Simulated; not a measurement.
Neutral vacancies and substitutions in the top plane and in the middle of a thin slab of the 1x1 (111) surface of fcc Pd, one in a 3x3 cell. Formation energies count from the elements' reference phases (gases for N, O, F, Cl, S8 for S). A negative difference means that the defect prefers the surface.

These are PBE (plane waves to 420 eV, PAW) values and carry that method's errors.

| defect | at the surface (eV) | in the middle (eV) | surface − middle (eV) |
|---|---|---|---|
| Al on Pd | -2.66 | -3.03 | 0.36 |
| Co on Pd | 0.26 | -0.11 | 0.36 |
| Cu on Pd | -0.16 | -0.30 | 0.15 |
| Mn on Pd | ___ | -1.30 | ___ |
| Mo on Pd | ___ | -1.48 | ___ |
| Ni on Pd | ___ | 0.03 | ___ |
| Pt on Pd | -0.04 | -0.08 | 0.04 |
| Ru on Pd | 1.06 | 0.47 | 0.59 |
| Sn on Pd | -2.68 | -2.46 | -0.21 |
| Ta on Pd | -2.32 | -3.52 | 1.20 |
| Ti on Pd | -2.74 | -3.65 | 0.90 |
| W on Pd | -0.57 | -1.73 | 1.16 |
| Pd vacancy | 1.00 | 1.14 | -0.14 |

Problem. Complete the blanks.

Solution. 
- Mn on Pd, at the surface (eV): -0.89
- Mn on Pd, surface − middle (eV): 0.41
- Mo on Pd, at the surface (eV): -0.42
- Mo on Pd, surface − middle (eV): 1.06
- Ni on Pd, at the surface (eV): 0.30
- Ni on Pd, surface − middle (eV): 0.26
